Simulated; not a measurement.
# Ga2O3, pressure series

Consider Ga2O3 in the corundum structure (space group R-3c, No. 167; a = 5.000 Å, c = 13.449 Å (hexagonal axes)).

Cell and atoms are relaxed at each pressure.

Calculations: PBEsol (plane waves to 420 eV, PAW, no SOC).

```csv
variant,c/a ratio,band gap,lattice parameter a,smallest direct gap,electron mass
base,2.690,2.70 eV,5.000 Å,2.95 eV,0.22 mₑ (at Γ)
pressure −2 GPa,2.692,2.60 eV,5.014 Å,2.85 eV,0.22 mₑ (at Γ)
pressure −1 GPa,2.691,2.65 eV,5.007 Å,2.90 eV,0.22 mₑ (at Γ)
pressure 0.9 GPa,2.688,2.74 eV,4.994 Å,3.00 eV,0.23 mₑ (at Γ)
pressure 2.1 GPa,2.687,2.80 eV,4.987 Å,3.06 eV,0.23 mₑ (at Γ)
pressure 4.5 GPa,2.683,2.91 eV,4.972 Å,3.17 eV,0.23 mₑ (at Γ)
pressure 9 GPa,2.677,3.10 eV,4.946 Å,3.38 eV,0.24 mₑ (at Γ)
pressure 15 GPa,2.669,3.34 eV,4.914 Å,3.63 eV,0.25 mₑ (at Γ)
pressure 22.5 GPa,2.658,3.61 eV,4.879 Å,3.92 eV,–
```

Load acts through the strain it causes; cell and atoms are relaxed under it. Effective masses come from finite differences of ±0.01 Å⁻¹. No phonon test of stability was made. No other phases were tried under pressure.

The program is a code for electronic structure.
